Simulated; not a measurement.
**By hand: formation energy of MgTiNO (P4/mmm) from the elements**

This concerns the formation energy of MgTiNO (P4/mmm) from the elements. Reaction: Mg (hcp) + Ti (hcp) + 1/2 O2 (gas) + 1/2 N2 (gas) → MgTiNO (P4/mmm). A negative value means that the right-hand side lies lower. The value is per atom of the solid.

MgTiNO (P4/mmm), 4 atoms in the cell; this is a structure built by hand that this text hasn't matched to a measured one; metallic (partly filled levels) with PBE; spin state with PBE: run without spin. Conventional cell: a = b = 2.9800 Å, c = 4.3765 Å, α = β = γ = 90.00°.

Method: PAW, neutral cells at 0 K with nuclei at rest, on structures from PBE. The program runs with its PAW set soft_1. A dispersion term (D3(BJ), or D4 for r2SCAN) was computed beside these levels and is taken off wherever the name lacks it. Space groups of crystals are read within 0.01 Å.

Total energies of the cells in eV, at zero smearing width. They compare only within one column; the weights balance every element.

```csv
cell,atoms,weight,PBE
MgTiNO (P4/mmm),4,+2,-5380.43326
Mg (hcp),2,−1,-3847.60560
Ti (hcp),2,−1,-4999.33461
O2 (gas),2,−1,-1129.95062
N2 (gas),2,−1,-768.03289
```

PBE: 2 × (-5380.43326) − (-3847.60560) − (-4999.33461) − (-1129.95062) − (-768.03289) = -15.943 eV; dividing by 8 atoms gives -1.99 eV/atom.

What follows from the PBE value: A formula unit of MgTiNO has 4 atoms, so it forms with -1.9928 × 4 = -7.971 eV, or -769.1 kJ/mol at 96.485 kJ/mol per eV.
